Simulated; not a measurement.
Take MgO in the wurtzite structure (space group P6_3mc, No. 186; a = 3.303 Å, c = 5.021 Å; a cell from a computed database, its experimental status unchecked) as the base.

Computed with Kohn–Sham DFT with the PBEsol functional, run with PAW and 420 eV plane waves, scalar-relativistic without spin-orbit coupling.

Before the change:

The smallest direct gap comes out as 3.36 eV. The electron mass is 0.34 mₑ (at Γ).

The change: every Mg is replaced by Ba, then cell and atoms are relaxed.

Tabulated Pauling electronegativity and covalent radius: Mg 1.31, 1.41 Å; Ba 0.89, 2.15 Å.

Q: Estimate the effect on the smallest direct gap and electron mass.

A: The smallest direct gap drops by 1.20 eV to 2.16 eV; the electron mass changes from 0.34 mₑ (at Γ) to 0.50 mₑ along c, 0.36 mₑ across (at Γ).

Effective masses come from finite differences of ±0.01 Å⁻¹. Stability against distortions was not tested. For BaO in this form, whether it has been made was not checked. BaO (to P6_3/mmc) changed shape or symmetry markedly on relaxing and may have left the parent's structure type. This is not the structure that BaO has at room temperature and ambient pressure. This is not the structure that MgO has at room temperature and ambient pressure.
